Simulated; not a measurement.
KNbO3: response to strain

Start from KNbO3 in the cubic perovskite structure (space group Pm-3m, No. 221; a = 3.996 Å). Axes: x, y, z lie along the cube axes.

Strains are applied to the cell and any free atomic positions relax; under biaxial strain the out-of-plane vector relaxes too; under stress the whole cell relaxes.

Calculations: unnamed code, r2SCAN, PAW, cutoff 500 eV, scalar-relativistic without spin-orbit coupling.

```csv
case,volume per atom,space group,gap character,smallest direct gap
base,12.76 Å³,Pm-3m (No. 221),"indirect, R → Γ",2.63 eV
"biaxial strain −0.15 %, plane normal [001], relaxed out of plane",12.73 Å³,P4/mmm (No. 123),"indirect, A → Γ",2.63 eV
"biaxial strain +4.30 %, plane normal [110], relaxed out of plane",13.52 Å³,Cmmm (No. 65),"indirect, T → Γ",(withheld)
isotropic strain +2.98 %,13.94 Å³,Pm-3m (No. 221),"indirect, R → Γ",(withheld)
uniaxial strain ε_yy = −3.49 %,12.32 Å³,P4/mmm (No. 123),"indirect, A → Γ",2.66 eV
uniaxial strain ε_zz = +1.19 %,12.92 Å³,P4/mmm (No. 123),"indirect, A → Γ",2.60 eV
uniaxial strain ε_zz = +1.57 %,12.96 Å³,P4/mmm (No. 123),"indirect, A → Γ",(withheld)
"uniaxial stress, 5 GPa tension along z",(withheld),P4/mmm (No. 123),"indirect, A → Γ",2.60 eV
```

Q: Complete the table.

A: 
- biaxial strain +4.30 %, plane normal [110], relaxed out of plane, smallest direct gap: 2.23 eV
- isotropic strain +2.98 %, smallest direct gap: 2.42 eV
- uniaxial strain ε_zz = +1.57 %, smallest direct gap: 2.58 eV
- uniaxial stress, 5 GPa tension along z, volume per atom: 12.88 Å³

Beyond what the load breaks, stability against distortions was not tested. Many cubic perovskites are stable only at high temperature; tilts and polar distortions were not tested. This is not the structure that KNbO3 has at room temperature and ambient pressure. k-point labels follow each cell's own Brillouin zone.
